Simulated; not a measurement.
By hand: surface energy of the La2O3(0001) slab with H2O, the mean of its two faces, with the listed reservoirs for the atoms in excess

We look at the surface energy of the La2O3(0001) slab with H2O, the mean of its two faces, with the listed reservoirs for the atoms in excess. Reaction: 8 La2O3 (P-3m1) + H2O (gas) → cell A.

A: a slab of La2O3 (P-3m1) cut along (0001), 43 atoms, hexagonal cell of 7.85 Å (53.3 Å²), symmetry Cm within 0.02 Å, 13.2 Å thick under 16 Å of vacuum, in-plane vectors held at the crystal's; planes from bottom to top: O4 | La4 | O4 | La4 | O4 × 2 | La4 | O4 | La4O4 | H | O | H, its two faces unlike (dipole correction applied); added, foreign or displaced atoms, above the top plane: H2O bound through O to 2 La at 3.21 Å; spin state with PBE: run without spin.

The program with PAW potentials; structures come from PBE+D3(BJ) relaxations, nuclei static, no net charge. The program runs with its PAW set soft_1. Other levels take these structures. The lattices are those relaxed with PBE+D3(BJ), so at other levels the solids can be strained, which adds to the spread. Larger cells are relaxed from a start prepared with the learned potential CHGNet, on a coarser mesh till forces fall under 0.03 eV/Å, which some starts already meet. Space groups of crystals are read within 0.01 Å. Spin-orbit coupling is left out. Cell A has symmetry Cm within 0.02 Å and got no random move, so less symmetric positions, which may lie lower, weren't tried.

Total energies of the cells in eV, at zero smearing width. They compare only within one column; the weights balance every element.

```json
[
 {"cell": "A: La2O3(0001) slab with H2O", "atoms": "43", "weight": "+1", "r2SCAN+D4": "-114567.40139", "PBEsol": "-112708.29705"},
 {"cell": "La2O3 (P-3m1)", "atoms": "20", "weight": "−2", "r2SCAN+D4": "-56986.28716", "PBEsol": "-56060.45938"},
 {"cell": "H2O (gas)", "atoms": "3", "weight": "−1", "r2SCAN+D4": "-600.37064", "PBEsol": "-592.14140"}
]
```

r2SCAN+D4: (-114567.40139) − 2 × (-56986.28716) − (-600.37064) = 5.5436 eV; dividing by 2 × 53.306 Å² and converting at 16.022 J/m² per eV/Å² gives 0.83 J/m².

PBEsol: (-112708.29705) − 2 × (-56060.45938) − (-592.14140) = 4.7631 eV; dividing by 2 × 53.306 Å² and converting at 16.022 J/m² per eV/Å² gives 0.72 J/m².
